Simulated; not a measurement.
**S on the 1x1 (111) surface of fcc Ag, one in a 2x1 cell, started at the site 'top Ag'**

The numbers are results of PBE (plane waves to 420 eV, PAW), not measurements.

Slab: 9 atoms with the S, 7.1 Å thick at the start under the adsorbate (thin: gaps and levels are the slab's own); k 6x12x1, smearing 0.1 eV, dipole-corrected; 4 atoms held, the rest relaxed; symmetry of the start imposed; spin-polarised, no spin-orbit, no U, no dispersion correction. The starting moment vanished. At the end it is bonded to 3 Ag. In PBE this state lies 0.03 eV over the lowest of the starts that converged ('bridge Ag-Ag (span 2.9 Å)').

```
Item                                                                                                                            Value
--------------------------------------------------------------------------------------  ---------------------------------------------
adsorption energy against ⅛ S8(g)                                                                                            0.004 eV
work function of the top face                                                                                                 5.90 eV
change of the work function                                                                                                   1.46 eV
change of the step from the bottom to the top vacuum level, against the clean slab                                            1.46 eV
energy released by relaxation                                                                                                 0.76 eV
height of the binding atom over the mean of the host atoms within 0.3 Å of the top one                                        1.842 Å
magnetic moment of the cell                                                                                                   0.00 μB
nearest host atoms of the binding atom                                                                   Ag at 2.46 Å, 2 Ag at 2.55 Å
largest move of a host atom                                                                                                    0.09 Å
note                                                                                    the adsorbate left its starting site by 1.6 Å
cost                                                                                                   around 25 core-minutes (rough)
```

A negative adsorption energy means that the adsorbate is more stable on the surface than in its reference.
